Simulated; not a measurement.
The reference is Se (space group P3_121, No. 152; a = 4.039 Å, c = 5.120 Å; made of chains).

Calculations: PBEsol (plane waves to 420 eV, PAW, no spin-orbit coupling), earlier PAW set.

One change was made to it. Results:

```json
[
 {"quantity": "shortest interatomic distance", "base": "2.437 Å", "after": "2.732 Å"},
 {"quantity": "band gap", "base": "0.39 eV", "after": "zero"},
 {"quantity": "density", "base": "5.44 g/cm³", "after": "19.45 g/cm³"}
]
```

Question: Which of these changes matches the shifts?
(A) Se → Rh
(B) Se → Pd
(C) Se → W

Answer: C, Se → W. For comparison, the density in the other runs: Se → Pd gives 12.14 g/cm³; Se → Rh gives 10.95 g/cm³.

Whether these cells are dynamically stable was not tested. The final runs are not spin-polarised. On relaxing, all three metals left the parent's chain structure: W became body-centred cubic (Im-3m), Pd face-centred cubic (Fm-3m) and Rh simple cubic (Pm-3m). The simple cubic cell is hypothetical for Rh, whose stable form is face-centred cubic and denser. No dispersion term is included in the PBEsol runs. Rh has a high density of states at the Fermi level and may be magnetic at this level.

The program is a first-principles code.
